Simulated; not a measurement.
Consider a 64-atom cell of (Al,Mg,Ti)N started in the wurtzite structure, site fractions Al 0.875, Mg 0.062, Ti 0.062, short-range order -0.10 in the first shell of the mixed sites (0 is random, a negative value favours unlike neighbours), space group P1 at the end. Its start:

```
CELL_PARAMETERS angstrom
      1.57612    -8.19126    -5.04299
     -1.57567     8.19178    -5.04368
      7.88106     2.73060     5.04285
ATOMIC_POSITIONS crystal
  Al 0.58567 0.25383 0.33322
  Al 0.33111 0.37253 0.20506
  Al 0.83196 0.87400 0.20958
  Al 0.33196 0.87400 0.70958
  Al 0.58115 0.49561 0.58284
  Al 0.08568 0.00196 0.58213
  Al 0.33142 0.62390 0.46094
  Al 0.83759 0.12653 0.46003
  Al 0.08064 0.75009 0.33403
  Al 0.58568 0.00196 0.08213
  Al 0.33759 0.12653 0.96003
  Al 0.58064 0.75009 0.83403
  Al 0.08567 0.25383 0.83322
  Al 0.83111 0.37253 0.70506
  Al 0.08115 0.49561 0.08284
  Al 0.83142 0.62390 0.96094
  Al 0.16452 0.00098 0.16607
  Al 0.92065 0.12805 0.04558
  Al 0.41728 0.62213 0.03959
  Al 0.91728 0.62213 0.53959
  Mg 0.16698 0.25135 0.41615
  Al 0.66534 0.74660 0.41376
  Al 0.91928 0.37727 0.29378
  Ti 0.41906 0.87744 0.29189
  Al 0.66569 0.50120 0.16544
  Al 0.16534 0.74660 0.91376
  Ti 0.91906 0.87744 0.79189
  Al 0.16569 0.50120 0.66544
  Al 0.66452 0.00098 0.66607
  Al 0.42065 0.12805 0.54558
  Mg 0.66699 0.25135 0.91615
  Al 0.41928 0.37727 0.79378
  N  0.39263 0.06200 0.33186
  N  0.14339 0.17975 0.19291
  N  0.64065 0.68421 0.20819
  N  0.14065 0.68421 0.70819
  N  0.40841 0.31357 0.59583
  N  0.89296 0.80773 0.58179
  N  0.14189 0.44913 0.46331
  N  0.64457 0.93254 0.45929
  N  0.89136 0.56129 0.33245
  N  0.39296 0.80773 0.08179
  N  0.14457 0.93254 0.95929
  N  0.39136 0.56129 0.83245
  N  0.89263 0.06200 0.83186
  N  0.64339 0.17975 0.69291
  N  0.90841 0.31357 0.09583
  N  0.64189 0.44913 0.96331
  N  0.47793 0.31036 0.16687
  N  0.22777 0.43693 0.04036
  N  0.72692 0.93393 0.04137
  N  0.22692 0.93393 0.54137
  N  0.47525 0.55913 0.41643
  N  0.96149 0.04402 0.41663
  N  0.22744 0.68721 0.29189
  N  0.72471 0.18315 0.29276
  N  0.97860 0.81161 0.16798
  N  0.46149 0.04402 0.91663
  N  0.22471 0.18315 0.79276
  N  0.47860 0.81161 0.66798
  N  0.97793 0.31036 0.66687
  N  0.72777 0.43693 0.54036
  N  0.97525 0.55913 0.91643
  N  0.72744 0.68721 0.79189
```

These are PBE (plane waves to 420 eV, PAW) values and carry that method's errors. Spin–orbit coupling is left out; the runs are not spin-polarised; PBE gaps are too small against experiment. Its k-point mesh 3×3×3, Fermi–Dirac width 0.01 eV.

Problem. Predict the alloy's volume, bond lengths and gap.

Solution. 
```
Item                                                                                   Result
----------------------------------------------  ---------------------------------------------
volume per atom                                                                      10.88 Å³
Al–N bonds                                      1.910 Å on average, from 1.837 to 1.966 (112)
Mg–N bonds                                        2.058 Å on average, from 2.050 to 2.078 (8)
N–Ti bonds                                        1.931 Å on average, from 1.928 to 1.935 (8)
PBE gap over the mesh and listed points off it                                        3.08 eV
```
